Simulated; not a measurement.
System: interstitial Li in rhombohedral LaAlO3 (charge state +1). The step: a concerted move, in which Li travels most; the atom moves 2.69 Å along (0.17, 0.33, -0.17) of the unit cell; the moving atom starts with neighbours 2 La at 2.34; 2 O at 1.86, 2 O at 1.91 Å and ends with 2 La at 2.34; 2 O at 1.86, 2 O at 1.91 Å. DFT values are from the program (plane-wave PAW, 420 eV unless said) in a cell of 120 host sites, spin-restricted, static, with no finite-size correction. The charge state is imposed; whether it is stable for some Fermi level was not computed. Sites that were not tried may lie lower. For the PBE band: the check of the saddle point's order was inconclusive, and it lies on a symmetry element of the cell, where a band can be held.

```tsv
Level	Forward barrier (eV)	Cost of the band or of the saddle's single point
CHGNet universal potential (has no charge state), its own band	0.56	-
PBE, the Γ point alone, band relaxed	0.37	very roughly 110 core-minutes
PBE, a 2×2×2 k-point mesh shifted by half a step along c, same geometries	0.51	about 7 core-minutes (a rough figure)
r2SCAN at 500 eV, the Γ point alone, same geometries	[?]	very roughly 2.3 core-minutes
```

### Question
Fill in the missing entries.

### Answer

- r2SCAN at 500 eV, the Γ point alone, same geometries, Forward barrier (eV): 0.46

The program is an electronic-structure code.
